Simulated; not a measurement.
Start of a relaxation of zinc blende BAs, (001) cell, strained to InN (held in plane at the lattice of InN):

```
CELL_PARAMETERS angstrom
      3.57021     0.00000     0.00000
      0.00000     3.57021     0.00000
      0.00000     0.00000     4.64071
ATOMIC_POSITIONS crystal
  B  0.00000 0.00000 0.00000
  As 0.50000 0.00000 0.25000
  B  0.50000 0.50000 0.50000
  As 0.00000 0.50000 0.75000
```

The numbers are results of PBE (plane waves to 420 eV, PAW), not measurements. Spin–orbit coupling is left out. Its k-point mesh 9×9×7, Fermi–Dirac width 0.01 eV.

Held fixed: cell quantities a, b, angles; free forces relaxed under 0.01 eV/Å.

### Question
What does it relax into, and how much energy is released?

### Answer
The energy falls by 0.005 eV, and the end has space group I-4m2, which the start had and the run cannot lower.

```
CELL_PARAMETERS angstrom
      3.57021     0.00000     0.00000
      0.00000     3.57021     0.00000
      0.00000     0.00000     4.69370
ATOMIC_POSITIONS crystal
  B  0.00000 0.00000 0.00000
  As 0.50000 0.00000 0.25000
  B  0.50000 0.50000 0.50000
  As 0.00000 0.50000 0.75000
```
